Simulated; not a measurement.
**KMgF3, response to strain**

Start from KMgF3 in the cubic perovskite structure (space group Pm-3m, No. 221; a = 4.0541 Å). Axes: x, y, z lie along the cube axes.

Strains are applied to the cell and any free atomic positions relax; under biaxial strain the out-of-plane vector relaxes too.

Computed with DFT with PBE, PAW potentials and a 420 eV plane-wave cutoff, without spin-orbit coupling.

| biaxial strain, plane normal [111], relaxed out of plane (%) | out-of-plane strain (%) |
|---|---|
| -2.5 | 1.58 |
| -2 | ? |
| -1.5 | 0.93 |
| -1 | 0.61 |
| -0.5 | 0.30 |
| 0 | 0.00 |

Question: Fit ε⊥ = −νε + γε² (strains in %) to the rows shown and predict the withheld row.

Answer: Least squares on the printed values gives ν = 0.60 (the biaxial Poisson response) and γ = 0.014 (largest residual 0.00 %); this predicts 1.25 %, and the run gives 1.25 %, in agreement.

No phonon test of stability was made.
